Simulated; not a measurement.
Worked example: self-consistent single point of Cs2LiYF6 (P1, 10 atoms in the cell) in the unnamed code.

Computed with PBE0, default PAW files made with PBE (plane waves; the unnamed code).

```xyz
10
Lattice="0.0000 4.4808 4.4808 4.4808 0.0000 4.4808 4.4808 4.4808 0.0000" Properties=species:S:1:pos:R:3 pbc="T T T"
Cs     2.3177     2.2690     2.3504
Cs     6.6228     6.8034     6.6468
Li     4.5413     4.4557     4.4176
Y      0.0038    -0.0264     0.0231
F      4.4649     4.5399     2.1634
F      4.4305     4.5678     6.8448
F      2.2116     4.4458     4.4186
F      6.8081     4.3452     4.5857
F      4.4367     2.2225     4.4122
F      4.4901     6.7047     4.4649
```

Reference input (self-consistent single point, DFT, PBE0, plane waves, default PAW files made with PBE): basis.ecutwfc = 30.9 Ry; kpoints.mp_grid.grid = 3 3 3; kpoints.mp_grid.shift = 0.5 0.5 0.5; hamiltonian.xc = pbe0; hamiltonian.pseudopotentials = {kind: paw} (the program's default PAW files); scf.occupations.method = fixed. This run's input differs from it in these lines:

```diff
@@ -29,2 +29,4 @@
     method: fixed
+  exx:
+    singularity: regularized
 output:
```

The program printed (abridged):

```
   [... inner SCF lines left out ...]
SCF 1 stopped early in 2 iterations: F = -20261.493917 eV  dr2 = 5.98e-5
Functional: x = 0.75 pbe(κ = 0.804, μ = 0.2195149727645171) + 0.25 exact, c = pbe(β = 0.06672455060314922)
Exchange kernel: α = 0.2500, full range, Gygi–Baldereschi correction, v(0) = 11929.9197 eV·Å³, q-mesh 3×3×3, nearest image of the exchange supercell L = 19.01 …
SCF 2 stopped early in 7 iterations: F = -20271.598453 eV  dr2 = 9.59e-6
hybrid outer 1: dexx = +3.160e-2 eV, tail = 5.13e-5 eV
   [... lines left out ...]
hybrid outer 2: dexx = +1.899e-6 eV, tail = 2.69e-8 eV, Δε = 1.56e-3 eV (about 3.62e-5 eV left of the loop's levels), ΔF = 1.06e-2 eV/Å (tail 1.15e-3)
Exchange kernel: α = 0.2500, full range, Gygi–Baldereschi correction, v(0) = 11929.9197 eV·Å³, q-mesh 3×3×3, nearest image of the exchange supercell L = 19.01 …
SCF 4 converged in 2 iterations: F = -20271.599234 eV  dr2 = 7.12e-10
hybrid outer 3: dexx = +1.017e-9 eV, tail = 1.54e-9 eV, Δε = 7.50e-5 eV (about 1.76e-5 eV left of the loop's levels), ΔF = 2.72e-4 eV/Å (tail 1.83e-4)
hybrid SCF converged: 3 outer / 14 inner (+2 warm-up), last move |dexx| = 1.02e-9 eV, tail = 1.54e-9 eV
Stability not checked (fock_operator)
Free energy (F): -20271.599234 eV
Frozen-core exchange: fock
Internal energy: -20271.599234 eV  (E = F + TS)
E sigma→0 (E₀):  -20271.599234 eV
Fermi energy:    0.253481 eV
--- Forces (eV/Å), atoms counted from 1 ---
  atom   1  Cs    -0.20411308    -0.07214926    -0.27253415
  atom   2  Cs     0.27686252    -0.22829829     0.21600070
  atom   3  Li    -0.13419298     0.03748851     0.00794641
  atom   4  Y      0.24418679     0.20368485    -0.27551676
   [... lines left out ...]
  atom  10  F      0.08369105     0.29934569     0.01787460
--- Stress (GPa, compression-positive) ---
       -0.572242      -0.376531       0.331635
       -0.376531      -2.163192      -0.120730
        0.331635      -0.120730       0.877031
  P = ⅓ Tr σ = -0.6195 GPa (-6.195 kbar)
  The stress holds the Pulay correction. Without it, at fixed plane waves, as pw.x and ABINIT print it: P = -0.7983 GPa
```

The run converged, with 16 iterations in all over 4 SCF loops. Against the reference run the pressure moves little (-0.57 to -0.62 GPa), the largest force hardly changes (0.448 to 0.449 eV/Å) and the gap on the mesh hardly changes (10.368 to 10.376 eV).

The starting cell comes from a database of computed structures (which also holds hypothetical and non-ambient phases and stackings), without a prior relaxation at this level. Its atoms were displaced at random from the sites of space group no. 225. The unnamed code's pressure includes its estimate of the finite-basis (Pulay) stress. The shifted mesh does not hold Γ, so a gap read on it misses any band edge there.

Cost on one core of a shared machine: roughly 4 min.

Keys are those of the unnamed code.
